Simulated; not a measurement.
Start of a relaxation of MgI2 on MgI2 (MgI2 octahedral (1T)):

```
CELL_PARAMETERS angstrom
      4.13330     0.00000     0.00000
     -2.06665     3.57955     0.00000
      0.00000     0.00000    27.90000
ATOMIC_POSITIONS crystal
  I  0.66667 0.33333 0.32258
  Mg 0.00000 0.00000 0.38351
  I  0.33333 0.66667 0.44444
  I  0.33333 0.66667 0.55556
  Mg 0.00000 0.00000 0.61649
  I  0.66667 0.33333 0.67742
```

Level of theory: PBE (plane waves to 420 eV, PAW). No spin–orbit coupling. Its k-point mesh 9×9×1, Fermi–Dirac width 0.01 eV. A dipole correction is on.

Without a dispersion term the force test is met over a range of spacings. Held fixed: the whole cell; free forces relaxed under 0.012 eV/Å.

What does it relax into, and how much energy is released?

The energy falls by 0.745 eV, and the end has space group P-6m2, which the start had and the run cannot lower; the largest move of an atom within the cell is 0.939 Å (I4).

```
CELL_PARAMETERS angstrom
      4.13330     0.00000     0.00000
     -2.06665     3.57955     0.00000
      0.00000     0.00000    27.90000
ATOMIC_POSITIONS crystal
  I  0.66667 0.33333 0.28899
  Mg 0.00000 0.00000 0.34989
  I  0.33333 0.66667 0.41080
  I  0.33333 0.66667 0.58920
  Mg 0.00000 0.00000 0.65011
  I  0.66667 0.33333 0.71101
```
